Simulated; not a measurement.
## What each level gives and costs: a (001) slab of ZnS (cut from a parent of space group no. 186; 16 atoms in the cell)

Cell: a = 3.8465 Å, b = 3.8465 Å, c = 34.1181 Å, α = 90.00°, β = 90.00°, γ = 120.00°.

Program: an electronic-structure code, PAW files; each row names its functional.

Base settings: basis.ecutwfc = 30.9 Ry; kpoints.mp_grid.grid = 7 7 1; hamiltonian.xc = pbe; hamiltonian.pseudopotentials = {kind: paw} (the program's default PAW files); scf.occupations.method = methfessel_paxton; scf.occupations.width = 0.0073 Ry.

Differences are taken from r2SCAN (basis.ecutwfc: 30.9 Ry → 36.7 Ry), a reference of convenience: it is no measurement, and no ranking of the functionals follows. Where a row names another cutoff or potentials, its difference holds that change too.

Core times come from one kind of shared machine and are given to one figure; runs under 30 s give none.

The starting cell comes from a database of computed structures (which also holds hypothetical and non-ambient phases and stackings), without a prior relaxation at this level. The slab is cut from that crystal, and its faces are unrelaxed. Its lattice was rescaled in the plane by a random factor within 2.5 % of one. Spin polarisation is off, though cut faces can carry moments; the slab shows no gap. The two faces of this cut differ, and no dipole correction was used.

| level | largest difference in the force on any atom (eV/Å) | core time / reference (rough) |
|---|---|---|
| LDA (PW92) | 0.312 | 0.5 |
| PBEsol | 0.112 | 0.4 |
| RPBE | 0.383 | 0.5 |
| revPBE | 0.332 | 0.5 |
| BLYP | 0.501 | 0.5 |
| PBE | 0.195 | 0.5 |
| r2SCAN (basis.ecutwfc: 30.9 Ry → 36.7 Ry) | 0.000 | 1 |

Keys are those of the program.
